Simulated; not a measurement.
For CsCl-type TiCo, rVV10 (plane waves, PAW) gives:

```
Quantity                        Value
---------------------  --------------
lattice constant a            2.983 Å
enthalpy of formation  -0.395 eV/atom
```

Task: What does HSE06 (plane waves, PAW) give for the same quantities?

Result: 
- lattice constant a: 2.938 Å (decreases by 1.5 %)
- formation enthalpy: -0.097 eV/atom (moves by +0.298 eV/atom)

For comparison: lattice constant a 2.995 Å (measured, room temperature, not corrected to a static lattice; as tabulated in Yamada et al. (2019), arXiv:1910.09660); formation enthalpy -0.428 ± 0.009 eV/atom (measured, 298 K, copied from a table, unchecked, no zero-point or thermal correction; as tabulated in Wang et al. (2021), doi:10.1038/s41598-021-94550-5).

Changes are worked out from the printed values.

TiCo is at each level's own relaxed cell (rVV10 13.27, HSE06 12.68 Å³/atom). Formation enthalpies are relative to hcp Ti and hcp Co; with HSE06, the energy of Co comes from a single-point run, not a relaxation.

The crystal itself was run without spin with rVV10, HSE06; a magnetic state was not tried in these runs.

Caveats: exact exchange on metals is sensitive to the k mesh, which was 8 × 8 × 8 for TiCo with HSE06 (18 × 18 × 18 with rVV10); TiCo stayed metallic with both. The program's density-functional and Hartree–Fock values are scalar-relativistic unless marked +SOC, with PAW data made under PBE.
